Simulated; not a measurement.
The reference is Ta in the bcc (W type) structure (space group Im-3m, No. 229; a = 3.282 Å).

Structures relaxed with plane-wave PAW DFT at the PBEsol level (unnamed code 420 eV), spin-orbit coupling left out, earlier PAW set.

Base:

Simulated powder pattern, Cu Kα1, λ = 1.54056 Å (kinematic, ideal powder, no thermal factors, no anomalous dispersion; the 10 strongest lines at most, above 2 %, up to 2θ = 90°):

```tsv
2θ (°)	I/Imax (%)	hkl
38.77	100	(110)
55.99	18	(200)
70.19	36	(211)
83.19	12	(220)
```

The change: Re replaces 75.0 % of the Ta, ordered in a cell of 4 atoms (starting symmetry Immm) and fully relaxed.

Starting cell:

```
CELL_PARAMETERS angstrom
      0.00000     0.00000    -3.13679
     -3.13679     3.13679     0.00000
      4.70519     1.56840     1.56840
ATOMIC_POSITIONS crystal
  Re 0.00000 0.00000 0.00000
  Re 0.50000 0.50000 0.00000
  Ta 0.25000 0.75000 0.50000
  Re 0.75000 0.25000 0.50000
```

After the change:

Simulated powder pattern, Cu Kα1, λ = 1.54056 Å (kinematic, ideal powder, no thermal factors, no anomalous dispersion; the 10 strongest lines at most, above 2 %, up to 2θ = 90°):

| 2θ (°) | d (Å) | I/Imax (%) | hkl |
|---|---|---|---|
| 40.75 | 2.213 | 50 | (020) |
| 40.80 | 2.210 | 100 | (112) |
| 58.99 | 1.565 | 17 | (024) |
| 59.15 | 1.561 | 8.7 | (200) |
| 74.20 | 1.277 | 36 | (132) |
| 74.31 | 1.275 | 18 | (220) |
| 88.25 | 1.106 | 2.9 | (008) |
| 88.27 | 1.106 | 3.0 | (040) |
| 88.39 | 1.105 | 12 | (224) |

The indices refer to each structure's own conventional cell; one index is shown for lines that coincide. The space group is now Immm (No. 71).

Each cell is one ordered arrangement of few atoms, which overstates ordering effects compared with a random alloy. Stability against distortions was not tested. All final runs are without spin polarisation.
